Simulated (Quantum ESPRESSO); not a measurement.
Input and output of a self-consistent single point for TiO₂ (Pbca, 24 atoms in the cell) (Quantum ESPRESSO)

Level of theory: PBE, PseudoDojo stringent norm-conserving (PBE) pseudopotentials (plane waves; Quantum ESPRESSO 7.5).

This input was run:

```fortran
&CONTROL
   calculation = 'scf'
   prefix = 'run'
   outdir = './out'
   pseudo_dir = './'
   tprnfor = .true.
   tstress = .true.
/
&SYSTEM
   ibrav = 0
   nat = 24
   ntyp = 2
   ecutwfc = 95
   occupations = 'smearing'
   smearing = 'gauss'
   degauss = 0.000734986
/
&ELECTRONS
   conv_thr = 1.0d-10
/
ATOMIC_SPECIES
Ti    47.8670  Ti.upf
O     15.9990  O.upf
ATOMIC_POSITIONS {crystal}
Ti    0.137910000    0.371030000    0.402580000
Ti    0.862090000    0.628970000    0.597420000
Ti    0.362090000    0.628970000    0.902580000
Ti    0.637910000    0.371030000    0.097420000
Ti    0.637910000    0.128970000    0.597420000
Ti    0.362090000    0.871030000    0.402580000
Ti    0.862090000    0.871030000    0.097420000
Ti    0.137910000    0.128970000    0.902580000
O     0.464710000    0.269710000    0.389990000
O     0.535290000    0.730290000    0.610010000
O     0.035290000    0.730290000    0.889990000
O     0.964710000    0.269710000    0.110010000
O     0.964710000    0.230290000    0.610010000
O     0.035290000    0.769710000    0.389990000
O     0.535290000    0.769710000    0.110010000
O     0.464710000    0.230290000    0.889990000
O     0.816630000    0.010480000    0.851190000
O     0.183370000    0.989520000    0.148810000
O     0.683370000    0.989520000    0.351190000
O     0.316630000    0.010480000    0.648810000
O     0.316630000    0.489520000    0.148810000
O     0.683370000    0.510480000    0.851190000
O     0.183370000    0.510480000    0.648810000
O     0.816630000    0.489520000    0.351190000
K_POINTS {automatic}
3 2 3  0 0 0
CELL_PARAMETERS {angstrom}
   5.204730000     0.000000000     0.000000000
   0.000000000     9.293497000     0.000000000
   0.000000000     0.000000000     5.518078000
```

Log, with long lists cut:

```
     Message from routine setup:
     using ibrav=0 with symmetry is DISCOURAGED, use correct ibrav instead
     G-vector sticks info
     --------------------
     sticks:   dense  smooth     PW     G-vecs:    dense   smooth      PW
     Sum        5229    5229   1403               225413   225413   31279

     bravais-lattice index     =            0
     lattice parameter (alat)  =       9.8355  a.u.
     unit-cell volume          =    1801.1994 (a.u.)^3
     number of atoms/cell      =           24
     number of atomic types    =            2
     number of electrons       =       192.00
     number of Kohn-Sham states=          115
     kinetic-energy cutoff     =      95.0000  Ry
     charge density cutoff     =     380.0000  Ry
     scf convergence threshold =      1.0E-10
     mixing beta               =       0.7000
     number of iterations used =            8  plain     mixing
     Exchange-correlation= PBE
                           (   1   4   3   4   0   0   0)

     crystal axes: (cart. coord. in units of alat)
               a(1) = (   1.000000   0.000000   0.000000 )
               a(2) = (   0.000000   1.785587   0.000000 )
               a(3) = (   0.000000   0.000000   1.060204 )

     reciprocal axes: (cart. coord. in units 2 pi/alat)
               b(1) = (  1.000000  0.000000  0.000000 )
               b(2) = (  0.000000  0.560040  0.000000 )
               b(3) = (  0.000000  0.000000  0.943214 )

     ./Ti.upf
     Pseudo is Norm-conserving + core correction, Zval = 12.0
     Using radial grid of 1586 points,  6 beta functions with:

     ./O.upf
     Pseudo is Norm-conserving + core correction, Zval =  6.0
     Using radial grid of  936 points,  5 beta functions with:

     atomic species   valence    mass     pseudopotential
     Ti               12.00    47.86700     Ti( 1.00)
     O                 6.00    15.99900     O ( 1.00)

   [... lines left out ...]
        21        O      tau(  21) = (   0.3166300   0.8740804   0.1577690  )
        22        O      tau(  22) = (   0.6833700   0.9115063   0.9024354  )
        23        O      tau(  23) = (   0.1833700   0.9115063   0.6878713  )
        24        O      tau(  24) = (   0.8166300   0.8740804   0.3723332  )

     number of k points=     8  Gaussian smearing, width (Ry)=  0.0007
                       cart. coord. in units 2pi/alat
        k(    1) = (   0.0000000   0.0000000   0.0000000), wk =   0.1111111
        k(    2) = (   0.0000000   0.0000000   0.3144048), wk =   0.2222222
        k(    3) = (   0.0000000  -0.2800200   0.0000000), wk =   0.1111111
        k(    4) = (   0.0000000  -0.2800200   0.3144048), wk =   0.2222222
        k(    5) = (   0.3333333   0.0000000   0.0000000), wk =   0.2222222
        k(    6) = (   0.3333333   0.0000000   0.3144048), wk =   0.4444444
        k(    7) = (   0.3333333  -0.2800200   0.0000000), wk =   0.2222222
        k(    8) = (   0.3333333  -0.2800200   0.3144048), wk =   0.4444444

     Dense  grid:   225413 G-vectors     FFT dimensions: (  64, 120,  72)

     Initial potential from superposition of free atoms

     starting charge     191.9872, renormalised to     192.0000
     Self-consistent Calculation

     iteration #  1     ecut=    95.00 Ry     beta= 0.70
     Davidson diagonalization with overlap
     ethr =  1.00E-02,  avg # of iterations =  2.0

     total energy              =   -1476.73881851 Ry
     estimated scf accuracy    <      11.55580540 Ry

     iteration #  2     ecut=    95.00 Ry     beta= 0.70
     Davidson diagonalization with overlap
     ethr =  6.02E-03,  avg # of iterations =  7.6

     total energy              =   -1460.06082080 Ry
     estimated scf accuracy    <     164.94900416 Ry

     iteration #  3     ecut=    95.00 Ry     beta= 0.70
     Davidson diagonalization with overlap
     ethr =  6.02E-03,  avg # of iterations =  5.8

     total energy              =   -1483.41557455 Ry
     estimated scf accuracy    <       2.18667474 Ry

   [... 16 blocks of this kind left out ...]

     iteration # 20     ecut=    95.00 Ry     beta= 0.70
     Davidson diagonalization with overlap
     ethr =  1.12E-12,  avg # of iterations =  1.0

     total energy              =   -1483.11010982 Ry
     estimated scf accuracy    <          1.1E-09 Ry

     iteration # 21     ecut=    95.00 Ry     beta= 0.70
     Davidson diagonalization with overlap
     ethr =  5.70E-13,  avg # of iterations =  3.9
     End of self-consistent calculation

          k = 0.0000 0.0000 0.0000 ( 28089 PWs)   bands (ev):

   -48.7783 -48.7705 -48.7590 -48.7511 -48.7501 -48.7501 -48.7343 -48.7343
   -25.2015 -25.1687 -25.1644 -25.1599 -25.1376 -25.1061 -25.0938 -25.0567
   -25.0325 -25.0222 -25.0211 -25.0127 -25.0044 -24.9913 -24.9826 -24.9562
   -24.9512 -24.9477 -24.9378 -24.9119 -24.9106 -24.9092 -24.9088 -24.9036
    -9.8084  -9.1545  -9.1324  -8.7948  -8.5941  -8.5525  -8.5381  -8.5301
    -8.4751  -8.4390  -8.3701  -8.3527  -8.3426  -8.2810  -8.1977  -8.1250
     3.0679   3.0910   3.4107   3.4636   3.5734   3.5909   3.7012   3.7252
     3.7930   3.9665   3.9723   4.0245   4.0324   4.1052   4.1110   4.4023
     4.4961   4.5013   4.5733   4.6483   4.8286   4.8877   5.2182   5.2320
     5.3361   5.4719   5.5428   5.7182   5.7609   5.7805   5.8730   6.1135
     6.1528   6.3001   6.4185   6.5873   6.6200   6.8649   7.0607   7.1049
     7.1329   7.1450   7.1933   7.2623   7.3147   7.5696   7.6457   7.8114
    10.0434  10.4297  10.5714  10.5749  10.6159  10.6410  10.7198  10.8100
    10.8285  10.9858  11.0003  11.0531  11.3164  11.3179  11.3351  11.3504
    11.3902  11.5111  11.5928

          k = 0.0000 0.0000 0.3144 ( 28198 PWs)   bands (ev):

   -48.7739 -48.7687 -48.7638 -48.7630 -48.7442 -48.7411 -48.7371 -48.7359
   -25.1951 -25.1751 -25.1710 -25.1684 -25.1170 -25.0904 -25.0827 -25.0694
   -25.0437 -25.0310 -25.0237 -25.0200 -25.0042 -24.9900 -24.9859 -24.9710
   -24.9427 -24.9385 -24.9349 -24.9287 -24.9059 -24.9039 -24.9011 -24.8994
    -9.5620  -9.1885  -9.1804  -8.9899  -8.6609  -8.6263  -8.5930  -8.4562
    -8.4212  -8.4080  -8.3686  -8.2945  -8.2847  -8.2784  -8.2335  -8.1795
     3.2528   3.2820   3.3454   3.3707   3.4226   3.4495   3.6637   3.8565
     3.9623   3.9947   4.0017   4.0696   4.0787   4.2026   4.3437   4.4431
     4.6212   4.6500   4.7730   4.7797   4.7920   5.1426   5.1702   5.1982
     5.2382   5.3602   5.4924   5.6550   5.7623   5.8954   6.0092   6.2476
     6.2578   6.2681   6.3234   6.4584   6.4963   6.7602   6.7668   6.8276
     6.8569   6.8663   7.0143   7.1974   7.1997   7.2646   7.3785   7.4915
   [... lines left out ...]
     the Fermi energy is     8.0643 ev
!    total energy              =   -1483.11010982 Ry
   [... lines left out ...]
     atom   12 type  2   force =    -0.00277613    0.00206833   -0.00181630
     atom   13 type  2   force =    -0.00277613   -0.00206833   -0.00181630
     atom   14 type  2   force =     0.00277613    0.00206833    0.00181630
     atom   15 type  2   force =     0.00277613    0.00206833   -0.00181630
     atom   16 type  2   force =    -0.00277613   -0.00206833    0.00181630
     atom   17 type  2   force =     0.00522364   -0.00089706    0.00612856
     atom   18 type  2   force =    -0.00522364    0.00089706   -0.00612856
     atom   19 type  2   force =    -0.00522364    0.00089706    0.00612856
     atom   20 type  2   force =     0.00522364   -0.00089706   -0.00612856
     atom   21 type  2   force =     0.00522364    0.00089706   -0.00612856
     atom   22 type  2   force =    -0.00522364   -0.00089706    0.00612856
     atom   23 type  2   force =    -0.00522364   -0.00089706   -0.00612856
     atom   24 type  2   force =     0.00522364    0.00089706    0.00612856

     Total force =     0.031108     Total SCF correction =     0.000004

          total   stress  (Ry/bohr**3)                   (kbar)     P=      -36.46
  -0.00025645   0.00000000   0.00000000          -37.72        0.00        0.00
   0.00000000  -0.00025466   0.00000000            0.00      -37.46        0.00
   0.00000000   0.00000000  -0.00023251            0.00        0.00      -34.20

   JOB DONE.
```

The run converged in 21 iterations.

The starting cell comes from a database of computed structures (which also holds hypothetical and non-ambient phases and stackings), without a prior relaxation at this level. Its lattice was rescaled by a random factor within 2.5 % of one. With a pressure of about -4 GPa the cell is away from its equilibrium volume at this level.

Cost on one core of a shared machine: roughly 20 min.
